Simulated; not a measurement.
H on the 1x1 (0001) surface of hexagonal WC (cut with top plane W), one in a 1x1 cell, energies for each (7.4 Å²). Energies are against ½ H2(g), without zero-point or thermal terms; each row is named by its start.

Host crystal: hexagonal WC, a metal or without a clear band gap (PBE).

All values below come from PBE (plane waves to 420 eV, PAW).

Model: 7-atom slab (W4C3, W on both faces) plus H, 8.4 Å thick at the start under the adsorbate (thin: gaps and levels are the slab's own), 12x12x1 mesh, Fermi-Dirac 0.1 eV, dipole correction, 3 atoms held, the rest relaxed; each run with such symmetry as its start has; no spin, no spin-orbit, no U, no dispersion correction.

A negative adsorption energy means that the adsorbate is more stable on the surface than in its reference. Starts that drift may end in the same place. Heights count from the host atoms within 0.3 Å of the top one.

| starting site | E_ads (eV) | height (Å) | nearest host atom (Å) | bonded to | Δ work function (eV) | lateral drift (Å) |
|---|---|---|---|---|---|---|
| top W | 0.48 | 1.75 | W 1.75 | W | 2.39 | 0.0 |
| over C at depth 1.4 Å | -0.45 | 1.09 | W 2.01 | 3 W | -0.84 | 0.0 |
| hollow W-W-W | -0.67 | 1.07 | W 2.00 | 3 W | -0.67 | 0.0 |
| bridge W-W (span 2.9 Å) | -0.67 | 1.07 | W 1.99 | 3 W | -0.67 | 0.9 |
